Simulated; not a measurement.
A periodic model of amorphous La12Si12O42:

```
CELL_PARAMETERS angstrom
      9.97343     0.00000     0.00000
      0.00000     9.97343     0.00000
      0.00000     0.00000     9.97343
ATOMIC_POSITIONS crystal
  La 0.19858 0.80851 0.10192
  La 0.97356 0.76524 0.64099
  La 0.21886 0.20107 0.09109
  La 0.88324 0.96259 0.24139
  La 0.30559 0.97369 0.73059
  La 0.44082 0.49546 0.28622
  La 0.12184 0.29079 0.47406
  La 0.58648 0.67979 0.61811
  La 0.54703 0.98563 0.04871
  La 0.77049 0.30676 0.21168
  La 0.46605 0.16000 0.43834
  La 0.92326 0.38955 0.85095
  Si 0.97462 0.01825 0.89340
  Si 0.43457 0.84830 0.39105
  Si 0.44206 0.64678 0.96644
  Si 0.78547 0.63931 0.25555
  Si 0.85203 0.50413 0.52927
  Si 0.54343 0.35543 0.94774
  Si 0.20292 0.61318 0.78209
  Si 0.39315 0.38578 0.67535
  Si 0.15920 0.94504 0.39289
  Si 0.06184 0.49201 0.18095
  Si 0.82655 0.21194 0.54720
  Si 0.70133 0.00128 0.72941
  O  0.48004 0.96991 0.29012
  O  0.67912 0.52639 0.21326
  O  0.98748 0.91562 0.02229
  O  0.20254 0.56874 0.21073
  O  0.77368 0.36246 0.49086
  O  0.55481 0.99785 0.80086
  O  0.50391 0.70206 0.38983
  O  0.72729 0.09048 0.14397
  O  0.74442 0.78937 0.21737
  O  0.51338 0.37656 0.78669
  O  0.81370 0.03523 0.84673
  O  0.13435 0.01819 0.24545
  O  0.80071 0.62533 0.42543
  O  0.33791 0.23615 0.63717
  O  0.94207 0.24616 0.65641
  O  0.88593 0.14554 0.41120
  O  0.45851 0.23122 0.01314
  O  0.01663 0.36439 0.27634
  O  0.21335 0.04934 0.50399
  O  0.06603 0.41761 0.03353
  O  0.56881 0.29937 0.30657
  O  0.01321 0.50176 0.53319
  O  0.22958 0.73929 0.68170
  O  0.44028 0.75082 0.09123
  O  0.52459 0.69072 0.83668
  O  0.29913 0.99061 0.98585
  O  0.44985 0.46511 0.54474
  O  0.27141 0.82632 0.35581
  O  0.29401 0.27970 0.31380
  O  0.02882 0.16791 0.93686
  O  0.45481 0.90347 0.54580
  O  0.74780 0.86249 0.65491
  O  0.70654 0.35313 0.96718
  O  0.05923 0.95196 0.76779
  O  0.93720 0.60581 0.18927
  O  0.69950 0.12669 0.61251
  O  0.27769 0.64821 0.92660
  O  0.79478 0.55854 0.67345
  O  0.02197 0.86625 0.43142
  O  0.47420 0.49264 0.02063
  O  0.04304 0.60274 0.80996
  O  0.25965 0.46511 0.73558
```

Methods: PBE, scalar-relativistic without spin-orbit coupling; r2SCAN, scalar-relativistic without spin-orbit coupling; HSE06, scalar-relativistic without spin-orbit coupling. Neutral PBE cell, which sets geometry, pressure and energy: sampling: a 2×2×2 Γ-centred mesh; Fermi-Dirac width 0.02 eV; no spin polarisation. Exact exchange is cut at the faces of this 10 Å cell, which leaves hybrid gaps a finite-size error.

It comes from a melt-quench run on a machine-learned potential (CHGNet), relaxed afterwards by DFT. O atoms were pushed apart during the dynamics, to hinder bonds among them. The hot cell started wider than the set density and was brought back towards it in steps. It is the lowest in DFT energy of 2 quenches. It is a model cell: composition and starting density were chosen by hand, and all elements were melted together. No dispersion term was used. The quench was far faster than any real one, so the model tends to hold more defects than a real film. One small periodic cell is one sample of the glass; other quenches scatter about these values. The volume was free in the relaxation, at fixed shape.

Give the pressure, the energy against reference phases and the spacing of the highest filled and lowest empty levels.


```json
{
  "Pressure on a 2×2×2 Γ-centred mesh": "0.00 GPa",
  "Largest force and stress component on that mesh (the relaxation ran on the zone centre alone)": "0.05 eV/Å and 1.4 GPa",
  "Energy relative to alpha cristobalite + hexagonal La2O3 (lowest mix at this level among the phases computed, not always the ambient ones)": "-0.023 eV/atom",
  "Level gap on a 2×2×2 Γ-centred mesh (PBE)": "4.02 eV",
  "Level gap at the zone centre (PBE)": "4.07 eV",
  "Level gap at the zone centre (r2SCAN)": "4.61 eV",
  "Level gap at the zone centre (HSE06)": "5.80 eV",
  "Distance between the nearest levels spread over more than a fifth of the atoms or a third of the atoms of their main element (six at least) (PBE, zone centre)": "4.28 eV"
}
```

At PBE and the zone centre, how localised are the states just below and above the Fermi level (participation number: the atoms over which a state spreads)?

The highest filled state is spread over 6.3 atoms' worth, largest on O44, with weights by element (charge in smoothed Voronoi cells) O 0.95, La 0.04, Si 0.02. The lowest empty state is spread over 8.9 atoms' worth, largest on La3, with weights by element (charge in smoothed Voronoi cells) La 0.67, O 0.30, Si 0.03.

At PBE the levels at the filled edge of the gap are localised (band-tail or defect states).

Cut-offs for bonds: La-La 3.96 Å, La-Si 3.20 Å, La-O 3.02 Å, Si-Si 2.60 Å, Si-O 1.92 Å, O-O 1.58 Å. Two cations that share two anions don't count as bonded, nor two that share one unless they lie closer than La-La 3.85 Å, La-Si 3.11 Å, Si-Si 2.38 Å.

Added carriers, by the program with PBE, scalar-relativistic without spin-orbit coupling on the zone centre alone. Charged cells keep the cell fixed and stand in a uniform background, with no image correction, at a width of 0.01 eV; where the count is odd the moment is locked at 1 μB, unless the neutral cell bore moments. Each starts from the undistorted neutral geometry alone. PBE's self-interaction favours spread-out carriers, so it can miss traps that a hybrid finds.

What happens at PBE when the cell takes an extra electron and the atoms relax?

Relaxation lowers the charged cell by 0.07 eV. The largest moves are O42 0.16 Å, O54 0.14 Å, O49 0.13 Å, O48 0.13 Å. The level that holds the added charge spreads over 15.2 atoms' worth, most on La3 (weight 0.18): a partly localised carrier. No bond crosses its cut-off with a change of over 0.15 Å (metal-metal contacts aside). Made neutral again at that geometry, the cell lies +0.20 eV from the neutral start.

What happens at PBE when the cell takes a hole and the atoms relax?

Relaxation lowers the charged cell by 0.32 eV. The largest moves are O59 0.55 Å, O42 0.47 Å, O45 0.29 Å, O33 0.22 Å. The level that was emptied spreads over 3.1 atoms' worth, most on O53 (weight 0.45): a localised (trapped) carrier, which neighbours of that atom can share. Bonds formed: La3-O42, La10-O59. Made neutral again at that geometry, the cell lies +1.20 eV from the neutral start.
